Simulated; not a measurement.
Start from HfN in the rock salt structure (space group Fm-3m, No. 225; a = 4.548 Å; relaxed with 0.1 eV smearing). Axes: x, y, z lie along the cube axes.

All numbers come from PBE (plane waves to 420 eV, PAW, scalar-relativistic without spin-orbit coupling).

The change: the cell is stretched by 1.00 % along z with no lateral relaxation; the atoms relax in the strained cell.

**Question.** Predict the stress tensor and what it implies for the stiffness.

**Answer.** Stress of the strained cell less that of the base (GPa, compression positive):
```
   -1.1     0.0     0.0
    0.0    -1.1     0.0
    0.0     0.0    -5.4
```

Then −Δσ_ii/ε with ε = 0.0100 gives relaxed-ion elastic constants: C33 ≈ 537 GPa, C13 ≈ 107 GPa and C23 ≈ 107 GPa.

Stability against distortions was not tested. All final runs are without spin polarisation.

The program is a quantum-chemistry and plane-wave code.
